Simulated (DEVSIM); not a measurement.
System: TaN/Ta2O5/p-Ge capacitor, at 250 K.

```tsv
layer (left to right)	material	thickness (nm)	Na (cm⁻³)
1	Ta2O5	7.20	-
2	Ge	500	1.4e18
```

Metal gate on the left, work function 4.4 eV. Fixed charge at the semiconductor interface 0 cm⁻² (in units of +e); no interface traps.

This is a model device: material constants are rounded textbook-type values typed into the input, and sizes, dopings and lifetimes were drawn at random. Values at 300 K; Nc and Nv go as T^1.5, mobilities as T to minus their exponent, the gap by Varshni's rule with the affinity fixed.

```
parameter         Ta2O5        Ge
----------------  -----  --------
gap (eV)            4.4     0.664
affinity (eV)       3.3         4
permittivity         24        16
Nc (cm⁻³)             -   1.04e19
Nv (cm⁻³)             -      6e18
Varshni α (eV/K)      -  0.000477
Varshni β (K)         -       235
```

DEVSIM, 1D Poisson equation in equilibrium, Boltzmann statistics, complete ionisation; no quantum confinement or tunnelling. Metal contacts follow the ideal Schottky-Mott rule: no Fermi-level pinning, no interface dipoles.

**Question.** Tabulate band edges, carrier densities and field at 0.4 V on the gate.

**Answer.** Energies count from the Fermi level of the right contact; mesh points crowd at the junctions.

```csv
x (μm),Ec (eV),Ev (eV),n (cm⁻³),p (cm⁻³),field (V/cm)
0.000,0.700,-3.700,< 1e2,< 1e2,250000
0.0008795,0.722,-3.678,< 1e2,< 1e2,250000
0.002294,0.758,-3.642,< 1e2,< 1e2,250000
0.004174,0.805,-3.595,< 1e2,< 1e2,250000
0.006178,0.856,-3.544,< 1e2,< 1e2,250000
0.007105,0.880,-3.520,< 1e2,< 1e2,250000
0.008034,0.213,-0.470,4.0e14,1.6e9,370000
0.01053,0.299,-0.383,7.3e12,8.6e10,330000
0.01429,0.411,-0.272,4.1e10,1.5e13,270000
0.02170,0.565,-0.117,3.2e7,2.0e16,150000
0.03479,0.652,-0.031,560000,1.1e18,13000
0.07065,0.657,-0.025,440000,1.4e18,≈ 0
0.1246,0.657,-0.025,440000,1.4e18,≈ 0
0.2312,0.657,-0.025,440000,1.4e18,≈ 0
0.3805,0.657,-0.025,440000,1.4e18,≈ 0
0.4387,0.657,-0.025,440000,1.4e18,≈ 0
0.4717,0.657,-0.025,440000,1.4e18,≈ 0
0.4884,0.657,-0.025,440000,1.4e18,≈ 0
0.4995,0.657,-0.025,440000,1.4e18,≈ 0
0.5035,0.657,-0.025,440000,1.4e18,≈ 0
0.5058,0.657,-0.025,440000,1.4e18,≈ 0
0.5072,0.657,-0.025,440000,1.4e18,≈ 0
```
